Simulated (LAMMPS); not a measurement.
Simulation of a symmetric tilt boundary about [1-10] in FeAl (CsCl type), boundary plane (332).

All values are model results, not measurements: classical MD, pair style eam/fs, file AlFe_mm.eam.fs; code LAMMPS. The potential was made for small amounts of Fe in aluminium, so ordered FeAl lies outside its main use.

Σ11, energy 1.17 J/m² at 0 K; heated in steps, 60 ps sampled at each, free outer surfaces; steps at which the grains lost their order are left out.

| T (K) | disordered width (Å) | disordered share in the grains |
|---|---|---|
| 775 | 0.0 | 0.00 |
| 1085 | 0.1 | 0.00 |
| 1240 | 0.1 | 0.00 |
| 1395 | [?] | 0.00 |
| 1504 | [?] | 0.00 |

Task: Fill in the missing entries.

Result: 
- 1504, disordered width (Å): 0.4
- 1395, disordered width (Å): 0.3
